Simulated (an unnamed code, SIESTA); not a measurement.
## LaMg6Ni (Amm2, 8 atoms in the cell) computed with different codes at matched settings

Self-consistent single point.

```
LaMg6Ni
1.0
    4.93483     0.00000     0.00000
    0.00000     2.93229     6.55055
    0.00000    -2.93229     6.55055
La Mg Ni
1 6 1
Direct
  0.50000   0.69733   0.69733
  0.50000   0.69392   0.19270
  0.50000   0.19270   0.69392
  0.00000   0.83389   0.31989
  0.00000   0.31989   0.83389
  0.00000   0.28431   0.28431
  0.00000   0.85909   0.85909
  0.50000   0.11886   0.11886
```

Shared settings, as the unnamed code writes them: kpoints.mp_grid.grid = 4 3 3; magnetization.spin_orbit = true; scf.occupations.method = fermi_dirac; scf.occupations.width = 0.1 eV. Potentials and cutoffs stand in the table.

```csv
code,model,pressure (GPa),largest force (eV/Å),cutoff
SIESTA,"GGA PBEsol with spin-orbit coupling, numerical atomic orbitals DZP, PseudoDojo PBEsol fully relativistic norm-conserving potentials (rewritten from UPF to PSML)",–,0.353,grid 350 Ry
unnamed code,"PBEsol with spin-orbit coupling, PAW files made with PBE",-1.37,0.205,420 eV
```

Size of the force on each atom (eV/Å): Sizes of forces hide their directions: on Ni the two codes' forces point in opposite directions, so their similar sizes are no agreement.

```json
[
 {"code": "SIESTA", "La1": "0.216", "Mg2": "0.353", "Mg3": "0.353", "Mg4": "0.147", "Mg5": "0.147", "Mg6": "0.197", "Mg7": "0.081", "Ni8": "0.259"},
 {"code": "unnamed code", "La1": "0.034", "Mg2": "0.052", "Mg3": "0.052", "Mg4": "0.064", "Mg5": "0.064", "Mg6": "0.021", "Mg7": "0.061", "Ni8": "0.205"}
]
```

A dash marks a value that a program does not give, or that is left out as unsure.

The spread over the programs that give each value: largest force within 0.148 eV/Å.

SIESTA uses small atom-centred bases, whose incompleteness enters pressures, forces and empty levels differently from a plane-wave cutoff.

The shared mesh is coarse (it stands for a supercell whose shortest vector is 18 Å), so the values are not converged in it.

The starting cell comes from a database of computed structures (which also holds hypothetical and non-ambient phases and stackings), without a prior relaxation at this level.

Keys are those of the unnamed code.
